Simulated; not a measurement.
We consider InGaSbAs (model structure, Pmm2, No. 25, 4 atoms in the cell), described by HSE06 (plane waves, PAW).

Settings: plane-wave cutoff 460 eV, 6×6×4 k mesh (along the axes of the cell as run), Fermi–Dirac smearing 0.05 eV, scalar-relativistic PAW data made under PBE.

Cell (relaxed with PBEsol):

GaInAsSb has the orthorhombic space group Pmm2 (No. 25), Pearson symbol oP4. Lattice parameters: a = 4.2835 Å, b = 4.3184 Å, c = 6.1302 Å, α = 90.00°, β = 90.00°, γ = 90.00°. In on 1a has 2 As at 2.644 Å and 2 Sb at 2.775 Å (tetrahedral). As on 1b is coordinated by 2 Ga at 2.522 Å and 2 In at 2.644 Å (tetrahedral). Ga on 1d sees 2 As at 2.522 Å and 2 Sb at 2.634 Å (tetrahedral). Sb on 1c sees 2 Ga at 2.634 Å and 2 In at 2.775 Å (tetrahedral). (Neighbours: up to the widest gap in distance over summed covalent radii, below 1.35, at either atom; cation-cation and far metal-metal contacts left out.)

### Question
Estimate the band gap that the calculation returns.

### Answer

* **band gap**: 0.18 eV (on the SCF k mesh)

Note: PBE has no gap here, and a hybrid on a coarse mesh can open a false one; the relaxation could raise the start's symmetry but not lower it, so the cell can be a saddle point; cell and atoms aren't relaxed at this level (largest force component 0.03 eV/Å, pressure 0.7 GPa).

Spin–orbit coupling is not included; it can close the smallest gap of 0.18 eV.

The computed numbers hold no vibrational or temperature effects.

A model structure was made by putting elements into a prototype or built by hand; it is no filed structure, need not be a known phase, and can be a saddle point held by its symmetry.

The program is a first-principles code.
